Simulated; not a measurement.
monolayer 1T SnS2 under biaxial strain, atoms relaxed at each strain; no spin-orbit coupling. Depth of the conduction edge below the vacuum level, read on the runs' k-meshes; the valley that forms the edge may change with strain.

Calculation: PBE (plane waves to 420 eV, PAW).

```
run   strain (%)  conduction edge below vacuum (eV)
----  ----------  ---------------------------------
-4 %          -4                               5.03
-2 %          -2                               5.15
+0 %           0                               5.26
+2 %           2                               5.35
+4 %           4                                  ?
+6 %           6                               5.49
```

Q: Fit a straight line y = a·x + b by least squares to the 5 complete rows (x: strain (%); y: conduction edge below vacuum (eV)).

A: the means are x̄ = 0.40 and ȳ = 5.2560; Σ(x − x̄)² = 59.200 and Σ(x − x̄)(y − ȳ) = 2.7080, so a = 0.046 and b = ȳ − a·x̄ = 5.238. The largest residual is 0.025. The edge moves by -0.046 eV on the absolute scale for each 1 % of biaxial strain.

Q: What does the line predict for the withheld row, +4 %, and what did the calculation give?

A: the line gives 5.42; the calculation gave 5.43, a miss of 0.01, of the size of the fitted rows' scatter and rounding.
